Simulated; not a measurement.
**A short convergence ladder for FeAuO2 (R-3m, 4 atoms in the cell)**

```
FeAuO2
1.0
    1.51854     0.87673     6.14904
   -1.51854     0.87673     6.14904
    0.00000    -1.75346     6.14904
Fe Au O
1 1 2
Cartesian
  0.00000   0.00000   0.00000
  0.00000   0.00000   9.22357
  0.00000   0.00000   7.17544
  0.00000   0.00000  11.27170
```
Moments meant for the start (each program seeds them in its own way; μB, in the order of the atoms Fe Au O O): 4.0 0.0 0.0 0.0.

Base method: LDA (PW92)+U, default PAW files made with PBE (plane waves).

Base settings: basis.ecutwfc = 420 eV; kpoints.mp_grid.grid = 9 9 9; hamiltonian.xc = lda; hamiltonian.pseudopotentials = {kind: paw} (the program's default PAW files); hamiltonian.hubbard.sites = [{species: Fe, l: d, u_eff: 5.3}] eV; magnetization.spin_polarized = true; scf.occupations.method = fermi_dirac; scf.occupations.width = 0.05 eV.

Core times come from one kind of shared machine, to one figure; runs under 30 s give none.

**The force threshold of a relaxation**

On FeAuO2 (R3m, 4 atoms in the cell): one atom moved by 0.15 angstrom.

In this ladder: relax = atoms.

The mesh stays at the base's, so the ladder's end is converged at best in this setting alone.

Only quantities that move along the ladder and can be compared are tabulated.

These are the values that this program gave, and no reference: magnets with a U can end in a higher state.

| relax.f_tol | largest force left (eV/Å) | relaxation steps | core time / last (rough) |
|---|---|---|---|
| 0.2 eV/Å | 0.0891 | 5 | 0.7 |
| 0.1 eV/Å | 0.0890 | 5 | 0.7 |
| 0.05 eV/Å | 0.0012 | 8 | 1.0 |
| 0.03 eV/Å | 0.0009 | 8 | 1.0 |
| 0.02 eV/Å | 0.0014 | 9 | 1 |
| 0.01 eV/Å | 0.0018 | 6 | 0.8 |
| 0.005 eV/Å | 0.0018 | 7 | 0.9 |
| 0.002 eV/Å | 0.0018 | 7 | 0.9 |
| 0.001 eV/Å | 0.0000 | 8 | 1 |

Coarsest relax.f_tol that holds the largest force left within 0.005 eV/Å of the last step, with all finer ones: 0.05 eV/Å; the step before is off by 0.089 eV/Å.

On the base run: the starting cell comes from a database of computed structures (which also holds hypothetical and non-ambient phases and stackings), without a prior relaxation at this level. Its lattice was rescaled by up to half a per cent. With one magnetic atom in the cell only a parallel order is possible. With U or open f shells several self-consistent states can exist. In the base run, with a pressure of about -4 GPa the cell is away from its equilibrium volume at this level.

Keys are those of the program.
